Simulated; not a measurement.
Base system: CuI in the zinc blende structure (space group F-43m, No. 216; a = 6.0793 Å). Axes: x, y, z lie along the cube axes.

The values are results of Kohn–Sham DFT with the PBE functional, run with PAW and 420 eV plane waves, scalar-relativistic without spin-orbit coupling, not measurements.

Base values:

| Property | Result |
|---|---|
| Valence-band top at Γ | 0.00, 0.00, 0.00 eV |
| Shortest interatomic distance | 2.632 Å |

It is then changed as follows: a pure shear with ε_xy = ε_yx = 0.0114; the atoms relax in the strained cell.

What happens to the valence-band top at Γ?

The valence-band top at Γ (three highest levels, from the VBM) becomes 0.00, -0.02, -0.03 eV (base: 0.00, 0.00, 0.00 eV).

What does the calculation give for the energy relative to the base after the change?

The energy rises by 1.0 meV/atom.

Estimate the effect on the shortest interatomic distance.

The shortest interatomic distance drops by 0.0026 Å to 2.630 Å.

Spin-orbit coupling, missing from the scalar runs, can matter with I. The levels and masses belong to the bands next to the band gap. No phonon test of stability was made. All final runs are without spin polarisation.
